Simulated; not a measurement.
# fcc Al (1 1 1) on wurtzite GaN (0 0 1), 1 Bi added to 3 surface sites at each interface (film strained to the substrate, faces as cut)

A periodic stack without vacuum, fcc Al (1 1 1) on wurtzite GaN (0 0 1), 1 Bi added to 3 surface sites at each interface (film strained to the substrate, faces as cut): substrate slab Ga18N18, film Al16Bi2, surface cells [[-1, 1], [-1, -2]] and [[0, -2], [2, 0]], film strained by -2.5 and -2.5 %, faces Ga/N and Al/Al as cut (like faces can put a slab off its formula). The GaN is cut through its close Ga–N double layers, not between them as at its usual surfaces, so each outermost Ga or N atom keeps only one of its four Ga–N bonds.

The start was prepared with a machine-learned potential, and the result is one local minimum, with the in-plane cell held and forces under 0.04 eV/Å; the film can end far from its bulk form.

Calculation: PBE (plane waves to 420 eV, PAW). No spin–orbit coupling; the runs are not spin-polarised. Its k-point mesh 6×6×1, Fermi–Dirac width 0.05 eV.

- interface area = 26.9 Å²
- period = 30.36 Å
- gaps between the outermost planes at the two interfaces = 0.31 and 1.85 Å
- Bi–Ga contacts across the interfaces within 1.22 times the sum of covalent radii = 3, mean 2.92 Å
- Al–Ga contacts across the interfaces within 1.22 times the sum of covalent radii = 3, mean 2.95 Å
- Bi–N contacts across the interfaces within 1.22 times the sum of covalent radii = 3, mean 2.12 Å
- Al–N contacts across the interfaces within 1.22 times the sum of covalent radii = 3, mean 1.80 Å
- estimate of the barrier = withheld, since the two interfaces are unlike
- slope of the mean potential energy in the substrate = +8.3 MV/cm × e

```xyz
54
Lattice="5.5702 0.0013 0.2210 -2.7859 4.8271 -0.1187 2.1406 -1.9304 30.4707" Properties=species:S:1:pos:R:3 pbc="T T T"
Ga    -0.2211     1.2159     1.1541
Ga     2.5225     0.3710     1.2614
Ga     2.0366     3.2294     1.2303
Ga     1.3457     1.6107     3.8773
Ga     4.1312     0.0012     3.9901
Ga    -1.4332     3.2175     3.6692
N     -0.4735     1.5915     3.1072
N      2.3133     0.0160     3.2228
N      2.2839     3.2182     3.2208
N      1.2695     1.6124     5.8228
N      4.0551     0.0042     5.9360
N     -1.5127     3.2208     5.6566
Ga    -0.6181     1.6225     6.3970
Ga     2.1675    -0.0049     6.5098
Ga     2.1834     3.2233     6.5044
Ga     1.1404     1.6170     9.0904
Ga     3.9257     0.0091     9.2045
Ga    -1.6459     3.2261     8.9873
N     -0.6922     1.6193     8.3531
N      2.0935     0.0038     8.4661
N      2.0982     3.2259     8.4607
N      1.0627     1.6190    11.0466
N      3.8481     0.0127    11.1613
N     -1.7243     3.2289    10.9414
Ga    -0.8188     1.6205    11.6446
Ga     1.9651     0.0133    11.7581
Ga     1.9607     3.2302    11.7512
Ga     0.9302     1.6524    14.3578
Ga     3.6953     0.0017    14.4615
Ga    -1.8321     3.2215    14.2324
N     -0.8960     1.6185    13.6009
N      1.8834     0.0194    13.7142
N      1.8868     3.2344    13.7064
N      0.8080     1.5533    16.3055
N      3.7384     0.0105    16.4097
N     -1.9627     3.3160    16.1664
Al     5.6220     2.0452    20.2479
Al     2.8573     1.9637    20.1259
Al     5.4917     0.0142    16.8088
Al     4.3607    -0.4176    20.1994
Al     2.7662     0.3585    22.3850
Al     5.5982     0.3825    22.5736
Al     1.3934     2.7793    22.4546
Al     4.1646     2.8235    22.4754
Al     5.4649    -1.2306    24.9329
Al     2.6673    -1.2266    24.7920
Al     4.0603     1.1856    24.7957
Al     1.2835     1.1811    24.8325
Al     5.3239     2.0139    27.2605
Al     2.5919     2.0088    27.2342
Al     6.7475    -0.4450    27.4153
Al     3.9712    -0.4159    27.1657
Bi     2.6905     1.6316    17.2820
Bi     0.9951     1.2440    29.7230
```
